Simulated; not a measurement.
Subject: the surface energy of the W(100) slab, the mean of its two faces. Reaction: 10 W (bcc) → cell A.

Cell A: a slab of W (bcc, Im-3m) cut along (100), 10 atoms, square cell of 3.18 Å (10.1 Å²), symmetry P4/nmm within 0.02 Å, 14.0 Å thick under 16 Å of vacuum, in-plane vectors held at the crystal's; planes from bottom to top: W × 10; all atoms within 0.5 Å of the crystal's sites, in a cell too small to show a reconstruction; spin state with PBE: run without spin, k-point mesh 15×15×1.
```
W
1.0
    3.18384     0.00000     0.00000
    0.00000     3.18384     0.00000
    0.00000     0.00000    30.32726
W
10
Direct
  0.00000   0.00000   0.31549
  0.50000   0.50000   0.26912
  0.00000   0.00000   0.42125
  0.50000   0.50000   0.36935
  0.00000   0.00000   0.52603
  0.50000   0.50000   0.47397
  0.00000   0.00000   0.63065
  0.50000   0.50000   0.57875
  0.00000   0.00000   0.73088
  0.50000   0.50000   0.68451
```

Reference: W (bcc, Im-3m), 1 atom in the cell, the relaxed perfect crystal repeated, atoms not moved again; spin state with PBE: run without spin, k-point mesh 15×15×29 on the run's own vectors.

Plane-wave PAW calculations with the program, its PAW set soft_1, cutoff 500 eV. The structures are at rest with PBE, within the held lattices; other levels are single points on them. Neutral cells; Fermi-Dirac smearing of at most 0.10 eV in the solids, energies taken to zero width. The lattices are those relaxed with PBE, so at other levels the solids can be strained. A dispersion term (D3(BJ), or D4 for r2SCAN) was computed beside these levels and is taken off wherever the name lacks it. Space groups of crystals are read within 0.01 Å. No zero-point or thermal terms. The structures are the rest points that the relaxations reached, not proven lowest. The runs are scalar-relativistic, without spin-orbit coupling. No correction for cell size.

### Question
What is the computed value (r2SCAN)?

### Answer
4.39 J/m², for 10 W (bcc) → cell A.
